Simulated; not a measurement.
# Response to strain in BaAg2GeS4

The reference is BaAg2GeS4 (space group I-42m, No. 121; a = 6.8460 Å, c = 8.2794 Å). Axes: x, y, z lie along a, b, c of the conventional cell.

Strains are applied to the cell and any free atomic positions relax; under biaxial strain the out-of-plane vector relaxes too.

The values are results of PBE/PAW, no spin-orbit coupling, not measurements.

Notes on the quantities. energy relative to the base: free energy F.

| biaxial strain, plane normal [001], relaxed out of plane (%) | energy relative to the base (meV/atom) |
|---|---|
| 0 | 0.0 |
| 0.75 | 0.6 |
| 1.5 | 2.5 |
| 2.25 | ? |
| 3 | 10.0 |

**Question.** Fit ΔE = Aε² + Bε³ (ε in %) to the rows shown and predict the withheld row.

**Answer.** Least squares on the printed values gives A = 1.10 and B = 0.0025 meV/atom (largest residual 0.0 meV/atom); this predicts 5.6 meV/atom, and the run gives 5.6 meV/atom, in agreement.

No phonon test of stability was made.
